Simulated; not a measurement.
Substrate model: Si(100) 2x1 dimer surface, one row of 4 dimers, 5 layers, bottom layer H-capped and fixed, every top atom capped by H; cell 7.7 x 15.3 Å; about 5 Å thick over the host's atoms, 24 atoms held; the lower dihydride is canted and the layers over it are shifted sideways by a few tenths of an Å, alike in all states. The numbers are results of PBE-D3(BJ) (plane waves to 420 eV, PAW), not measurements. k mesh 2 x 1 x 1. The slab states were run without spin polarisation. Results hold for this slab, coverage and mesh. Energies are static: no zero-point or thermal part. Each state was relaxed from one prepared geometry.

One CF2 a cell is brought to Si(100)-2x1:H. Relaxed result near the molecule:

```
atom   x (Å)  y (Å)   z (Å)
-----  -----  -----  ------
H(31)  4.613  4.456   9.010
H(60)  4.597  8.269   9.005
H(61)  8.818  8.301   9.009
C(b0)  5.815  7.403  10.695
F(b1)  6.594  8.436  10.961
F(b2)  6.597  6.560  10.042
```

Q: What is the adsorption energy against the free CF2 and the slab before, and how much of it is dispersion?

A: -0.13 eV (negative: bound); the D3 term gives -0.12 eV of it. Its closest contacts to the rest of the cell: C(b0)...H(60) 2.26 Å, F(b1)...H(60) 2.80 Å, F(b2)...H(60) 2.83 Å.
